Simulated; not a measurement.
Surface energy of the (10-10) surface of wurtzite ZnS (a metastable polymorph) in its 1x1 cell (cut with top plane S + Zn, bottom plane S + Zn), outermost plane spacing 1.11 Å in the ideal cut, worked from total energies, which count from the potentials' own zero.

All values below come from HSE06, at the PBE geometry (plane waves to 420 eV, PAW).

Set-up: 16 atoms, S8Zn8, 11.1 Å thick at the start; mesh 4x3x1; 0.025 eV smearing; dipole correction on; single point; on the structure that PBE left under its start's symmetry; no spin, no spin-orbit, no U.

| quantity | value |
|---|---|
| slab, S8Zn8 | -33785.8426 eV |
| bulk cell, S2Zn2, on the slab's in-plane mesh | -8446.7840 eV |
| area of one face | 24.246 Å² |

Problem. What surface energy follows, as the mean over the slab's two faces?

Solution. the slab holds N = 4 bulk cells, so E(slab) − N·E(bulk) = 1.293 eV. Divided by 2A = 48.49 Å² this is 26.7 meV/Å², and with 1 eV/Å² = 16.02 J/m², γ = 0.43 J/m².
